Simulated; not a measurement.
Starting structure for a constructed model of the (0001) surface of hcp Mg, a layer of W in place of the second plane (bottom of the slab: a bare face, its two planes held).

```yaml
crystal:
  lattice:
    - [3.19902, 0.00000, 0.00000]
    - [-1.59951, 2.77043, 0.00000]
    - [0.00000, 0.00000, 29.50000]
  atoms:
    - { symbol: Mg, position: [0.66667, 0.33333, 0.27628] }
    - { symbol: Mg, position: [0.33333, 0.66667, 0.36406] }
    - { symbol: Mg, position: [0.66667, 0.33333, 0.45184] }
    - { symbol: Mg, position: [0.33333, 0.66667, 0.53962] }
    - { symbol: W, position: [0.66667, 0.33333, 0.63167] }
    - { symbol: Mg, position: [0.33333, 0.66667, 0.72372] }
```

All values below come from PBE (plane waves to 420 eV, PAW).

Model: 6-atom slab, 13.2 Å thick at the start, 13x13x1 mesh, Fermi-Dirac 0.1 eV, dipole correction, 2 atoms held, the rest relaxed; symmetry of the start imposed; no spin, no spin-orbit, no U. Held atoms (counted from 1): 1, 2.

Task: Which atoms move most when this structure relaxes, how far, and what energy is gained?

Result: the energy falls by 0.57 eV. It is one candidate, not shown to be the stable structure of the face. Moves over a fifth of the largest (Å, atoms counted from 1):

| atom | Δx | Δy | Δz |
|---|---|---|---|
| Mg6 | 0.00 | 0.00 | -0.84 |
| W5 | 0.00 | 0.00 | -0.36 |

Path of the relaxation:

```csv
step,E − E_final (eV),largest force component (eV/Å)
1,0.568,1.058
2,0.242,0.743
3,0.068,0.406
4,0.020,0.102
5,0.001,0.024
6,0.000,0.007
7,0.000,0.002
```
